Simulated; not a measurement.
AlAs under load (space group R3m), the program with PBEsol with spin-orbit coupling, rigid bands. Condition of this run: uniaxial stress along [111] of -2 GPa (compression positive) (the target of the relaxation). Band gap 1.20 eV, N_c = 1.79e19 cm⁻³ and N_v = 9.55e18 cm⁻³ at 300 K, conductivity masses of 0.329 mₑ (electrons) and 0.488 mₑ (holes). Take k_BT = 0.02585 eV.

Task: A film of it is 5 nm thick. Estimate the confinement energies in an infinite well.

Result: ħ²π²/(2m t²) = 0.376 eV·nm²/(m/mₑ × t²) gives 45.7 meV for electrons and 30.8 meV for holes, so the gap would widen to about 1.28 eV. Finite barriers and nonparabolic bands lower this, and with several valleys or bands the heaviest mass along the normal sets the lowest level, not this average.

Task: What built-in voltage has an abrupt junction with N_A = 1e17 and N_D = 1e17 cm⁻³, all dopants ionised?

Result: V_bi = E_g/e − (k_BT/e) ln(N_c N_v/(N_A N_D)) = 1.20 − 0.02585 × 9.75 = 0.95 V, for the computed gap.

Task: What thermal injection velocity √(2k_BT/πm) limits a ballistic channel?

Result: 9.38e6 cm/s for electrons and 7.70e6 cm/s for holes, a ratio of √(m_h/m_e) = 1.22, for dilute carriers.

Rigid bands with the computed gap; masses take one relaxation time for all states.
